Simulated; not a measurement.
Method: PBE (plane waves to 420 eV, PAW).

Host crystal: rock-salt TaC, a metal or without a clear band gap (PBE).

Plane-averaged electrostatic potential energy along the normal, in eV from the Fermi level, for Zr on the 1x1 (100) surface of rock-salt TaC (cut with top plane C + Ta), one in a 2x2 cell, started at the site 'top C':

| z (Å) | V (eV) |
|---|---|
| 5.20 | 3.61 |
| 5.49 | 3.61 |
| 5.78 | 3.61 |
| 6.07 | 3.61 |
| 6.36 | 3.60 |
| 6.64 | 3.59 |
| 6.93 | 3.57 |
| 7.22 | 3.52 |
| 7.51 | 3.42 |
| 7.80 | 3.21 |
| 8.09 | 2.77 |
| 8.38 | 1.80 |
| 8.67 | -0.31 |
| 8.96 | -5.09 |
| 9.24 | -13.59 |
| 9.53 | -21.43 |
| 9.82 | -21.93 |
| 10.11 | -15.45 |
| 10.40 | -8.45 |
| 10.69 | -4.17 |
| 10.98 | -3.99 |
| 11.27 | -8.97 |
| 11.56 | -17.81 |
| 11.84 | -23.65 |
| 12.13 | -20.72 |
| 12.42 | -12.59 |
| 12.71 | -6.40 |
| 13.00 | -3.86 |
| 13.29 | -5.96 |
| 13.58 | -11.94 |
| 13.87 | -20.22 |
| 14.16 | -23.66 |
| 14.44 | -18.24 |
| 14.73 | -9.40 |
| 15.02 | -4.09 |
| 15.31 | -3.66 |
| 15.60 | -7.61 |
| 15.89 | -14.79 |
| 16.18 | -21.89 |
| 16.47 | -21.96 |
| 16.76 | -14.32 |
| 17.04 | -5.80 |
| 17.33 | -1.10 |
| 17.62 | 0.27 |
| 17.91 | -0.31 |
| 18.20 | -1.23 |
| 18.49 | -1.47 |
| 18.78 | -0.76 |
| 19.07 | 0.49 |
| 19.36 | 1.43 |
| 19.64 | 1.87 |
| 19.93 | 2.10 |
| 20.22 | 2.23 |
| 20.51 | 2.30 |
| 20.80 | 2.35 |
| 21.09 | 2.38 |
| 21.38 | 2.39 |
| 21.67 | 2.40 |
| 21.96 | 2.41 |
| 22.24 | 2.41 |
| 22.53 | 2.41 |
| 22.82 | 2.42 |

Model: 33-atom slab, 6.8 Å thick at the start under the adsorbate (thin: gaps and levels are the slab's own), 5x5x1 mesh, Fermi-Dirac 0.1 eV, dipole correction, 16 atoms held, the rest relaxed; symmetry of the start imposed; spin-polarised, no spin-orbit, no U, no dispersion correction. At the end it is bonded to C + 4 Ta. In PBE it is, or lies within 0.03 eV of, the lowest of the starts that converged.

Task: The surface cell has an area of 40.06 Å². What dipole along the normal does the step between the two vacuum levels imply?

Result: the top vacuum level lies 1.19 eV below the bottom one; p = −ε₀ A ΔV (ε₀ = 0.005526 e/(V·Å)) gives 0.26 e·Å a cell.
